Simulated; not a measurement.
GaAs in the zinc blende type, held in plane at the (001) lattices named and relaxed along the normal at PBE; tensile side. Left out are strains over 5 %, unequal in-plane strains and gaps under 0.1 eV.

Values marked by level come from PBE (plane waves to 420 eV, PAW); HSE06 (plane waves to 420 eV, PAW). Geometries and values that name no level are of the first. Scalar-relativistic, without spin–orbit coupling; PBE gaps are too small against experiment. HSE06 ran on meshes of its own (5×5×4); its edges and gaps are taken over the mesh and over extra points off it, mostly where PBE has its edges.

```json
[
 {"in-plane lattice of": "Ge", "in-plane strain (%)": "0.3700", "HSE06 gap (eV)": "0.94"},
 {"in-plane lattice of": "AlAs +1 %", "in-plane strain (%)": "0.7100", "HSE06 gap (eV)": "0.88"},
 {"in-plane lattice of": "GaAs +1 %", "in-plane strain (%)": "1.030", "HSE06 gap (eV)": "0.83"},
 {"in-plane lattice of": "InP -2 %", "in-plane strain (%)": "1.670", "HSE06 gap (eV)": "0.72"},
 {"in-plane lattice of": "AlAs +2 %", "in-plane strain (%)": "1.710", "HSE06 gap (eV)": "0.71"},
 {"in-plane lattice of": "GaAs +2 %", "in-plane strain (%)": "2.030", "HSE06 gap (eV)": "withheld"},
 {"in-plane lattice of": "AlAs +3 %", "in-plane strain (%)": "2.710", "HSE06 gap (eV)": "0.55"},
 {"in-plane lattice of": "GaAs +3 %", "in-plane strain (%)": "3.030", "HSE06 gap (eV)": "0.50"},
 {"in-plane lattice of": "InP", "in-plane strain (%)": "3.740", "HSE06 gap (eV)": "0.39"},
 {"in-plane lattice of": "InP +1 %", "in-plane strain (%)": "4.780", "HSE06 gap (eV)": "0.23"}
]
```

### Question
Fit y = a + b x to the rows shown by least squares, with x the second column and y the third, and predict the withheld row.

### Answer
The fit gives a = 0.993 and b = -0.161, with a root-mean-square miss of 0.005 on the rows shown. At x = 2.030 it predicts 0.67; the run gives 0.66, a miss of +0.01.
